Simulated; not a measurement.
Given:

```yaml
crystal:
  lattice:
    - [4.79861, 0.00000, 0.00000]
    - [0.00000, 4.82757, 0.00000]
    - [0.00000, 0.00000, 3.23813]
  atoms:
    - { symbol: Sn, position: [0.00000, 0.00000, 0.00000] }
    - { symbol: Sn, position: [0.50000, 0.50000, 0.50000] }
    - { symbol: O, position: [0.30569, 0.30722, 0.00000] }
    - { symbol: O, position: [0.80569, 0.19278, 0.50000] }
    - { symbol: O, position: [0.19431, 0.80722, 0.50000] }
    - { symbol: O, position: [0.69431, 0.69278, 0.00000] }
```

No spin polarisation.

Calculations: plane-wave PAW DFT at the PBE level (unnamed code 420 eV), scalar-relativistic without spin-orbit coupling. Settings: 7×7×10 k-points, 0.05 eV Fermi–Dirac smearing.

Question: Predict the band gap and stress.

Answer: The band gap is 0.73 eV and the stress (xx, yy, zz, yz, xz, xy; compression positive) is (1.27, 0.86, 0.78, 0.00, 0.00, 0.00) GPa.

The cells carry an imposed strain or load. No phonon test of stability was made. The cell was made from SnO2 in the rutile structure (space group P4_2/mnm, No. 136) by this change: uniaxial strain ε_xx = −0.60 %.
